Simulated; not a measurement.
A geometry from early in the relaxation of a constructed model of the (0001) surface of hcp Re, a pseudomorphic layer of Co in the host's stacking (bottom of the slab: a bare face, its two planes held).

```yaml
crystal:
  lattice:
    - [2.77572, 0.00000, 0.00000]
    - [-1.38786, 2.40385, 0.00000]
    - [0.00000, 0.00000, 30.00000]
  atoms:
    - { symbol: Re, position: [0.66667, 0.33333, 0.27321] }
    - { symbol: Re, position: [0.33333, 0.66667, 0.34789] }
    - { symbol: Re, position: [0.66667, 0.33333, 0.42358] }
    - { symbol: Re, position: [0.33333, 0.66667, 0.49760] }
    - { symbol: Re, position: [0.66667, 0.33333, 0.57491] }
    - { symbol: Re, position: [0.33333, 0.66667, 0.64931] }
    - { symbol: Co, position: [0.66667, 0.33333, 0.72029] }
```

Set-up: 7 atoms, 13.6 Å thick at the start; mesh 15x15x1; 0.1 eV smearing; dipole correction on; one frame; held to the start's symmetry, so lower structures may exist; spin-polarised, no spin-orbit, no U.

Task: Which of the free atoms feel forces over three tenths of the largest in PBE, and what are they? Held atoms (counted from 1): 1, 2.

Result: 

```
atom  Fx (eV/Å)    Fy     Fz
----  ---------  ----  -----
Co7        0.00  0.00  -1.02
Re6        0.00  0.00   0.57
Re4        0.00  0.00   0.31
```
